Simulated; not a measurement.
We look at the energy of the reaction as written. Reaction: cell B + 3/2 N2 (gas) → cell A + 3/2 H2 (gas). Negative: the products are lower in energy.

Cell A: a slab of Al2O3 (corundum, R-3c) cut along (0001), 88 atoms, hexagonal cell of 9.62 Å (80.1 Å²), symmetry P1 within 0.02 Å, 8.0 Å thick under 17 Å of vacuum, in-plane vectors held at the crystal's; planes from bottom to top: Al4O12 | Al8 | O12 | Al4 × 2 | O12 | Al8 | H4O12 | H4N4, its two faces unlike (dipole correction applied); added, foreign or displaced atoms, above the top plane and within the planes: four times Al bound to 3 O at 1.70 Å; six times H bound to 1 O at 0.97 Å; two times H bound to 1 O at 0.98 Å; two times N bound to 1 O at 1.31 Å; two times N bound to 1 O at 1.29 Å; spin state with PBE: parallel moments, net moment 4.0 μB a cell, k-point mesh 3×3×1.
```yaml
crystal:
  lattice:
    - [9.61749, 0.00000, 0.00000]
    - [-4.80874, 8.32899, 0.00000]
    - [0.00000, 0.00000, 24.75195]
  atoms:
    - { symbol: Al, position: [0.16518, 0.33199, 0.58631] }
    - { symbol: Al, position: [0.16872, 0.34085, 0.35348] }
    - { symbol: Al, position: [0.00214, 0.00721, 0.39355] }
    - { symbol: Al, position: [0.16885, 0.34096, 0.48092] }
    - { symbol: Al, position: [0.00131, 0.00676, 0.50035] }
    - { symbol: Al, position: [0.33531, 0.17375, 0.40438] }
    - { symbol: Al, position: [0.33889, 0.17655, 0.57190] }
    - { symbol: O, position: [0.48895, 0.17979, 0.62098] }
    - { symbol: O, position: [0.32832, 0.32741, 0.62094] }
    - { symbol: O, position: [0.17416, 0.00762, 0.62357] }
    - { symbol: O, position: [0.17356, 0.16655, 0.35804] }
    - { symbol: O, position: [0.34322, 0.01986, 0.35787] }
    - { symbol: O, position: [0.48932, 0.33555, 0.35790] }
    - { symbol: O, position: [0.01582, 0.34118, 0.53462] }
    - { symbol: O, position: [0.15729, 0.00623, 0.44519] }
    - { symbol: O, position: [0.16986, 0.18426, 0.53433] }
    - { symbol: O, position: [0.00224, 0.16264, 0.44583] }
    - { symbol: O, position: [0.32053, 0.49262, 0.53542] }
    - { symbol: O, position: [0.34639, 0.35214, 0.44563] }
    - { symbol: Al, position: [0.16524, 0.83204, 0.58630] }
    - { symbol: Al, position: [0.16873, 0.84085, 0.35348] }
    - { symbol: Al, position: [0.00213, 0.50721, 0.39355] }
    - { symbol: Al, position: [0.16884, 0.84094, 0.48092] }
    - { symbol: Al, position: [0.00132, 0.50674, 0.50035] }
    - { symbol: Al, position: [0.33531, 0.67375, 0.40438] }
    - { symbol: Al, position: [0.33886, 0.67652, 0.57190] }
    - { symbol: O, position: [0.48890, 0.67970, 0.62100] }
    - { symbol: O, position: [0.32830, 0.82736, 0.62092] }
    - { symbol: O, position: [0.17413, 0.50758, 0.62357] }
    - { symbol: O, position: [0.17356, 0.66654, 0.35804] }
    - { symbol: O, position: [0.34322, 0.51986, 0.35788] }
    - { symbol: O, position: [0.48932, 0.83555, 0.35790] }
    - { symbol: O, position: [0.01583, 0.84121, 0.53462] }
    - { symbol: O, position: [0.15729, 0.50623, 0.44519] }
    - { symbol: O, position: [0.16984, 0.68425, 0.53433] }
    - { symbol: O, position: [0.00224, 0.66264, 0.44582] }
    - { symbol: O, position: [0.32053, 0.99263, 0.53542] }
    - { symbol: O, position: [0.34638, 0.85214, 0.44562] }
    - { symbol: Al, position: [0.66488, 0.33037, 0.58626] }
    - { symbol: Al, position: [0.66873, 0.34085, 0.35357] }
    - { symbol: Al, position: [0.50212, 0.00722, 0.39352] }
    - { symbol: Al, position: [0.66873, 0.34073, 0.48094] }
    - { symbol: Al, position: [0.50120, 0.00641, 0.50031] }
    - { symbol: Al, position: [0.83530, 0.17374, 0.40441] }
    - { symbol: Al, position: [0.83962, 0.17694, 0.57182] }
    - { symbol: O, position: [0.99005, 0.17953, 0.62099] }
    - { symbol: O, position: [0.82655, 0.32458, 0.62122] }
    - { symbol: O, position: [0.67784, 0.00750, 0.62390] }
    - { symbol: O, position: [0.67363, 0.16655, 0.35805] }
    - { symbol: O, position: [0.84326, 0.01988, 0.35792] }
    - { symbol: O, position: [0.98933, 0.33553, 0.35794] }
    - { symbol: O, position: [0.51583, 0.34105, 0.53474] }
    - { symbol: O, position: [0.65727, 0.00606, 0.44520] }
    - { symbol: O, position: [0.66961, 0.18377, 0.53419] }
    - { symbol: O, position: [0.50226, 0.16266, 0.44573] }
    - { symbol: O, position: [0.82054, 0.49232, 0.53565] }
    - { symbol: O, position: [0.84638, 0.35217, 0.44566] }
    - { symbol: Al, position: [0.66482, 0.83028, 0.58627] }
    - { symbol: Al, position: [0.66874, 0.84086, 0.35358] }
    - { symbol: Al, position: [0.50212, 0.50722, 0.39351] }
    - { symbol: Al, position: [0.66873, 0.84075, 0.48094] }
    - { symbol: Al, position: [0.50121, 0.50641, 0.50030] }
    - { symbol: Al, position: [0.83530, 0.67374, 0.40441] }
    - { symbol: Al, position: [0.83966, 0.67697, 0.57181] }
    - { symbol: O, position: [0.99009, 0.67964, 0.62099] }
    - { symbol: O, position: [0.82656, 0.82461, 0.62123] }
    - { symbol: O, position: [0.67785, 0.50756, 0.62389] }
    - { symbol: O, position: [0.67363, 0.66655, 0.35805] }
    - { symbol: O, position: [0.84325, 0.51987, 0.35792] }
    - { symbol: O, position: [0.98933, 0.83553, 0.35794] }
    - { symbol: O, position: [0.51582, 0.84103, 0.53473] }
    - { symbol: O, position: [0.65728, 0.50606, 0.44520] }
    - { symbol: O, position: [0.66961, 0.68375, 0.53420] }
    - { symbol: O, position: [0.50227, 0.66266, 0.44573] }
    - { symbol: O, position: [0.82052, 0.99230, 0.53565] }
    - { symbol: O, position: [0.84636, 0.85217, 0.44566] }
    - { symbol: H, position: [0.47700, 0.07616, 0.63062] }
    - { symbol: H, position: [0.31567, 0.28789, 0.65788] }
    - { symbol: H, position: [0.47693, 0.57598, 0.63051] }
    - { symbol: H, position: [0.31578, 0.78800, 0.65788] }
    - { symbol: H, position: [0.98021, 0.07597, 0.62943] }
    - { symbol: H, position: [0.80640, 0.27740, 0.65745] }
    - { symbol: H, position: [0.98030, 0.57615, 0.62951] }
    - { symbol: H, position: [0.80641, 0.77734, 0.65745] }
    - { symbol: N, position: [0.18160, 0.02417, 0.67608] }
    - { symbol: N, position: [0.18114, 0.52423, 0.67607] }
    - { symbol: N, position: [0.67552, 0.02811, 0.67552] }
    - { symbol: N, position: [0.67607, 0.52818, 0.67554] }
```

Cell B: a slab of Al2O3 (corundum, R-3c) cut along (0001), 88 atoms, hexagonal cell of 9.62 Å (80.1 Å²), symmetry P1 within 0.02 Å, 8.1 Å thick under 17 Å of vacuum, in-plane vectors held at the crystal's; planes from bottom to top: Al4O12 | Al8 | O12 | Al8 | O12 | Al8 | H5O12 | H6 | N; added, foreign or displaced atoms, above the top plane and within the planes: four times Al bound to 3 O at 1.70 Å; seven times H bound to 1 O at 0.97 Å; four times H bound to 1 O at 0.98 Å; N bound to 1 O at 1.28 Å; spin state with PBE: net moment 0.0 μB a cell, k-point mesh 3×3×1.
```
CELL_PARAMETERS angstrom
      9.61749     0.00000     0.00000
     -4.80874     8.32899     0.00000
      0.00000     0.00000    24.75195
ATOMIC_POSITIONS crystal
  Al 0.16219 0.33041 0.58732
  Al 0.16719 0.33218 0.35435
  Al 0.00067 0.99910 0.39393
  Al 0.16743 0.33233 0.48162
  Al 0.99959 0.99840 0.50067
  Al 0.33399 0.16585 0.40461
  Al 0.33861 0.17328 0.57035
  O  0.49043 0.16922 0.61964
  O  0.32125 0.31338 0.62209
  O  0.17645 0.99524 0.62788
  O  0.17216 0.15778 0.35826
  O  0.34157 0.01152 0.35833
  O  0.48810 0.32742 0.35798
  O  0.01137 0.33128 0.53548
  O  0.15571 0.99839 0.44610
  O  0.16550 0.17538 0.53573
  O  0.00190 0.15542 0.44585
  O  0.32125 0.48309 0.53532
  O  0.34445 0.34355 0.44565
  Al 0.17106 0.82501 0.58510
  Al 0.16743 0.83249 0.35337
  Al 0.00064 0.49907 0.39383
  Al 0.16673 0.83221 0.48074
  Al 0.00049 0.49814 0.50055
  Al 0.33409 0.66575 0.40493
  Al 0.33991 0.66294 0.57383
  O  0.49667 0.67342 0.62219
  O  0.33363 0.82063 0.62112
  O  0.18884 0.50655 0.62389
  O  0.17234 0.65836 0.35850
  O  0.34142 0.51168 0.35824
  O  0.48769 0.82769 0.35851
  O  0.01609 0.83304 0.53647
  O  0.15589 0.49828 0.44599
  O  0.16845 0.67620 0.53528
  O  0.00115 0.65489 0.44600
  O  0.31953 0.98689 0.53636
  O  0.34459 0.84437 0.44623
  Al 0.66528 0.33274 0.58646
  Al 0.66755 0.33280 0.35356
  Al 0.50072 0.99948 0.39407
  Al 0.66773 0.33261 0.48103
  Al 0.50038 0.99829 0.50091
  Al 0.83401 0.16572 0.40489
  Al 0.82964 0.16454 0.57391
  O  0.98937 0.16740 0.62231
  O  0.81890 0.31621 0.62428
  O  0.68183 0.00675 0.62196
  O  0.67218 0.15849 0.35844
  O  0.84164 0.01173 0.35843
  O  0.98803 0.32751 0.35835
  O  0.51448 0.33502 0.53433
  O  0.65596 0.99866 0.44580
  O  0.66564 0.17911 0.53485
  O  0.50033 0.15457 0.44604
  O  0.82286 0.48866 0.53539
  O  0.84512 0.34425 0.44589
  Al 0.66867 0.83299 0.58814
  Al 0.66703 0.83271 0.35450
  Al 0.50072 0.49906 0.39345
  Al 0.66772 0.83325 0.48216
  Al 0.50180 0.50139 0.49989
  Al 0.83391 0.66584 0.40464
  Al 0.83386 0.66809 0.57252
  O  0.99961 0.66669 0.62415
  O  0.82877 0.81673 0.62288
  O  0.67857 0.50850 0.62062
  O  0.67242 0.65852 0.35812
  O  0.84199 0.51189 0.35814
  O  0.98840 0.82764 0.35831
  O  0.51264 0.83146 0.53455
  O  0.65609 0.49818 0.44533
  O  0.66897 0.67873 0.53428
  O  0.50166 0.65508 0.44569
  O  0.82217 0.98712 0.53509
  O  0.84548 0.84408 0.44599
  H  0.46864 0.17724 0.65733
  H  0.28788 0.26119 0.65726
  H  0.49811 0.57336 0.62670
  H  0.32129 0.77945 0.65752
  H  0.10485 0.53192 0.63091
  H  0.95890 0.18778 0.65747
  H  0.90529 0.42707 0.62665
  H  0.57846 0.00204 0.62583
  H  0.98519 0.70967 0.65794
  H  0.92047 0.92529 0.62617
  H  0.70859 0.52999 0.65819
  N  0.19219 0.01435 0.67916
```

Reference: an isolated H2 molecule (singlet) in a box of 11 × 11 × 13 Å.

Reference: an isolated N2 molecule (singlet) in a box of 11 × 11 × 13 Å.

All numbers come from an electronic-structure code, plane waves with PAW, the program's default PAW set, cutoff 420 eV, 500 eV for r2SCAN. The structures are at rest with PBE, within the held lattices; other levels are single points on them. HSE06 runs on coarser k-point meshes, mended by the PBE difference between the two meshes. Neutral cells; Fermi-Dirac smearing of at most 0.05 eV in the solids, energies taken to zero width. The lattices are those relaxed with PBE, so at other levels the solids can be strained, which adds to the spread. Larger cells are relaxed from a start prepared with the learned potential CHGNet, on a coarser mesh till forces fall under 0.03 eV/Å, which some starts already meet. A dispersion term (D3(BJ), or D4 for r2SCAN) was computed beside these levels and is taken off wherever the name lacks it. The PAW files were made for PBE and serve at the other functionals too. Space groups of crystals are read within 0.01 Å. Static lattices, no vibrational contributions. Cells are local rest points, mostly with their start's symmetry. No search over spin orders was made beyond those shown. Values are for these cell sizes.

Task: Estimate the value that HSE06 returns for this input.

Result: 13.39 eV, for cell B + 3/2 N2 (gas) → cell A + 3/2 H2 (gas).

Task: What do the other levels give, and how wide is the spread?

Result: 
| Functional | value (eV) | less HSE06 |
|---|---|---|
| PBE | 13.48 | 0.09 |
| r2SCAN | 12.90 | -0.49 |

The levels shown span 0.58 eV, from r2SCAN (12.90) to PBE (13.48).
